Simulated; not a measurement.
Surface: Si(100) 2x1 dimer surface, one row of 4 dimers, 5 layers, bottom layer H-capped and fixed, every top atom capped by F; cell 7.7 x 15.3 Å; about 7 Å thick over its heavy atoms, 24 atoms held; the lower dihydride is canted and the layers over it are shifted sideways by a few tenths of an Å, alike in all states. The numbers are results of PBE-D3(BJ) (plane waves to 420 eV, PAW), not measurements. Sampling: 2x1x1 k points. The slab states were run without spin polarisation. Slab thickness, cell and mesh are as stated and are not converged limits. No zero-point or entropy terms are included. Relaxed states are local minima reached from one prepared geometry each.

Two relaxed structures of one slab. First:

| atom | x (Å) | y (Å) | z (Å) |
|---|---|---|---|
| Si(7) | 4.713 | 6.401 | 6.364 |
| Si(32) | 1.661 | 8.314 | 7.611 |
| Si(34) | 4.089 | 8.298 | 7.601 |
| Si(38) | 4.725 | 10.240 | 6.429 |
| F(60) | 4.732 | 8.160 | 9.086 |
| Si(b0) | 4.920 | 10.042 | 11.574 |
| Cl(b1) | 2.987 | 10.221 | 10.853 |
| Cl(b2) | 5.243 | 11.491 | 12.989 |
| H(b3) | 5.875 | 10.253 | 10.462 |
| H(b4) | 5.037 | 8.710 | 12.212 |

Second:

```
atom    x (Å)   y (Å)   z (Å)
------  -----  ------  ------
Si(7)   4.714   6.405   6.385
Si(32)  1.671   8.323   7.588
Si(34)  4.087   8.316   7.602
Si(38)  4.720  10.233   6.395
F(60)   7.819   8.102  12.054
Si(b0)  8.239   9.647  12.168
Cl(b1)  4.794   8.257   9.542
Cl(b2)  6.742  10.793  11.360
H(b3)   9.486   9.862  11.397
H(b4)   8.363   9.981  13.607
```

Q: Which bonds form, break or change markedly between them, and what is the energy change?

A: 
```tsv
pair	first (Å)	second (Å)	change
Si(34)-F(60)	1.62	5.81	breaks
Si(34)-Cl(b1)	3.94	2.07	forms
F(60)-Si(b0)	3.13	1.61	forms
Si(b0)-Cl(b1)	2.07	4.55	breaks
```
Energy change -0.23 eV.
